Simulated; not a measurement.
The parent structure is BaZrO₃ in the cubic perovskite structure (space group Pm-3m, No. 221; a = 4.205 Å).

Structures relaxed with r2SCAN, PAW, 500 eV (scalar-relativistic without spin-orbit coupling).

Base:

Simulated powder pattern, Cu Kα1, λ = 1.54056 Å (kinematic, ideal powder, no thermal factors, no anomalous dispersion; the 14 strongest lines at most, above 2 %, up to 2θ = 90°):

```tsv
2θ (°)	I/Imax (%)	hkl
30.03	100	(110)
37.00	6.9	(111)
42.98	32	(200)
53.32	40	(211)
62.41	20	(220)
70.80	18	(310)
78.77	6.5	(222)
86.53	22	(321)
```

It is then changed as follows: Be replaces 50.0 % of the Ba, ordered in a cell of 10 atoms (starting symmetry P4/mmm) and relaxed (cell and atoms) with that symmetry kept.

Starting cell:

```
CELL_PARAMETERS angstrom
     -4.13681     0.00000     0.00000
      0.00000    -4.13681    -4.13681
      0.00000    -4.13681     4.13681
ATOMIC_POSITIONS crystal
  Be 0.00000 0.00000 0.00000
  Ba 0.00000 0.50000 0.50000
  Zr 0.50000 0.50000 0.00000
  Zr 0.50000 0.00000 0.50000
  O  0.50000 0.75000 0.25000
  O  0.50000 0.25000 0.75000
  O  0.00000 0.50000 0.00000
  O  0.00000 0.00000 0.50000
  O  0.50000 0.75000 0.75000
  O  0.50000 0.25000 0.25000
```

Problem. Where do the lines fall after the change?

Solution. 
Simulated powder pattern, Cu Kα1, λ = 1.54056 Å (kinematic, ideal powder, no thermal factors, no anomalous dispersion; the 14 strongest lines at most, above 2 %, up to 2θ = 90°):

```
2θ (°)  d (Å)  I/Imax (%)    hkl
------  -----  ----------  -----
15.13   5.852          32  (100)
26.37   3.377          19  (101)
30.53   2.925         100  (200)
34.23   2.617         9.5  (210)
40.77   2.211          11  (211)
43.71   2.069          26  (220)
43.75   2.067          13  (002)
54.26   1.689          27  (311)
54.28   1.689          13  (202)
63.54   1.463         7.7  (400)
63.56   1.462          15  (222)
72.12   1.309          12  (420)
80.33   1.194         7.6  (402)
88.31   1.106         7.4  (422)
```

The indices refer to each structure's own conventional cell; one index is shown for lines that coincide. The space group is now P4/mmm (No. 123).

These are small ordered cells, not random alloys; other orderings at the same x differ. The Be-substituted cell is hypothetical: symmetry holds Be at the centre of the 12-fold site, 2.91 Å from the nearest O, far longer than a normal Be–O bond. Be would be expected to move off centre if the symmetry were broken, which would change the pattern; such distortions were not tested.
